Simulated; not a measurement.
Base system: PbTiO₃ (space group P4mm, No. 99; a = 3.860 Å, c = 4.260 Å). Axes: x, y, z lie along a, b, c of the conventional cell.

Perturbation: uniaxial stress, 1 GPa tension along z; all other stress components relax to zero.

Levels (PAW): PBEsol (420 eV, no SOC); r2SCAN (500 eV, no spin-orbit coupling); HSE06 (420 eV, scalar-relativistic without spin-orbit coupling).

One geometry, relaxed with PBEsol under the load, at each level. The load stretches the cell strongly, to a = 3.798 Å and c = 4.611 Å, so it is far more tetragonal than the unloaded crystal:

| level | band gap | lowest conduction level above the VBM at special points | pressure |
|---|---|---|---|
| PBEsol | 1.79 eV | Z 1.79 eV; Γ 1.79 eV; M 2.72 eV; X 2.80 eV | -0.33 GPa |
| r2SCAN | 2.15 eV | Z 2.15 eV; Γ 2.15 eV; M 3.12 eV; X 3.33 eV | 1.34 GPa |
| HSE06 | (withheld) | (withheld) | – |

Task: Give the withheld HSE06 results.

Result: 
- HSE06, band gap: 3.06 eV
- HSE06, lowest conduction level above the VBM at special points: Z 3.06 eV; Γ 3.07 eV; M 3.99 eV

Single points use the geometry relaxed with PBEsol. Their cutoffs differ, which shifts pressures a little. The hybrid gap comes from the SCF mesh plus the semilocal run's edge points and a few special points and is an upper bound. Spin-orbit coupling, missing from the scalar runs, can matter with Pb. Load acts through the strain it causes; cell and atoms are relaxed under it. Beyond what the load breaks, stability against distortions was not tested. The final runs are not spin-polarised.
